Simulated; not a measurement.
Worked calculations on one periodic cell of amorphous B24O36: B24O36, 60 atoms, volume 729.7 Å³, made by a melt-quench on the CHGNet potential and relaxed with DFT. O atoms were pushed apart under 1.9 Å during the dynamics, to hinder bonds among them. It is a model cell: composition and starting density were chosen by hand, and all elements were melted together. Cycles of charging were run to anneal it. Computed with PBE, scalar-relativistic without spin-orbit coupling (plane waves to 420 eV, PAW). Sampling: a 2×2×2 Γ-centred mesh; Fermi-Dirac width 0.02 eV; no spin polarisation. Its volume was held where the quench left it, its shape was held as a cube, and it stands at a mean pressure of 1.3 GPa with stress components up to 1.9 GPa; the relaxation ran on the zone centre alone. Its density went from a set 1.90 to 1.90 g/cm³. The cell is small and was quenched far faster than a real film, so it is one sample of the glass.

Task: Count formal charges (B +3, O -2). What does the count lead one to expect at the Fermi level, and what does the calculation give?

Result: 24 × (+3) + 36 × (-2) = 0. The charges balance, so the anion-derived valence states can be full and a gap can open. On this mesh the highest filled and lowest empty level lie 5.77 eV apart, the PBE gap of this cell, with a localised state at one edge or both.

Four energies for an added electron at PBE on the zone centre alone (charged cells in a uniform background, spin-polarised): neutral at the neutral geometry -24220.890 eV; charged at the neutral geometry -24214.708 eV; charged and relaxed -24215.147 eV; neutral at the charged geometry -24219.609 eV.

Task: Find the two relaxation energies and their sum, the reorganisation energy.

Result: On charging: -24214.708 − (-24215.147) = 0.439 eV. On discharging: -24219.609 − (-24220.890) = 1.281 eV. The sum is 1.720 eV. The carrier's level spreads over 5 of the 60 atoms' worth, so it counts as localised, most on one B atom with neighbours O 1.35 Å, O 1.38 Å, O 1.39 Å (neutral geometry). The values are uncorrected: the image energy of a point charge in this cell, 2.84 × 14.40 / (2 × 9.0) = 2.3 eV before screening, is screened by electrons alone at the fixed geometry and by ions too after relaxing, and the carrier can be spread before it relaxes, so the relaxation energy on charging can be off by up to that value times 1/ε∞, which is more than the energy itself in a glass of such low ε∞. The one on discharging compares two neutral cells, so it is touched only through the geometry. PBE's self-interaction favours spread-out carriers, so a hybrid can localise more.

Four energies for a hole at PBE on the zone centre alone (charged cells in a uniform background, spin-polarised): neutral at the neutral geometry -24220.890 eV; charged at the neutral geometry -24221.150 eV; charged and relaxed -24221.271 eV; neutral at the charged geometry -24220.756 eV.

Task: Find the two relaxation energies and their sum, the reorganisation energy.

Result: On charging: -24221.150 − (-24221.271) = 0.121 eV. On discharging: -24220.756 − (-24220.890) = 0.134 eV. The sum is 0.255 eV. The carrier's level spreads over 18 of the 60 atoms' worth, more than a fifth of the atoms or a third of the atoms of its main element (six at least), and the sum is small, so it counts as a band carrier, whose relaxation energy shrinks as the cell grows. PBE's self-interaction favours spread-out carriers, so a hybrid can localise more.
